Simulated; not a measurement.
Cubic perovskite PbTiO3 (cubic high-temperature phase): cohesive energy by level of theory

No measured value is used here.

```json
[
 {"level (code)": "PBE", "value (eV/atom)": "(withheld)", "cell (Å³/atom)": "12.48"},
 {"level (code)": "r²SCAN", "value (eV/atom)": "5.72", "cell (Å³/atom)": "12.19"},
 {"level (code)": "PBE0", "value (eV/atom)": "5.38", "cell (Å³/atom)": "12.07"}
]
```

Problem. Some entries are withheld; supply them.

Solution. 
- PBE, value (eV/atom): 5.79

Density-functional levels without +SOC have no spin–orbit coupling, which shifts binding energies of heavy elements. PBE, r²SCAN, PBE0: the relaxation could not lower the start's symmetry, so the cell can be a saddle point above a distorted one. PBE0: the free atom's electronic state is in doubt. Each level is taken at its own relaxed cell. Cutoffs and k meshes differ between the levels. The program's density-functional and Hartree–Fock values are scalar-relativistic unless marked +SOC, with PAW data made under PBE.
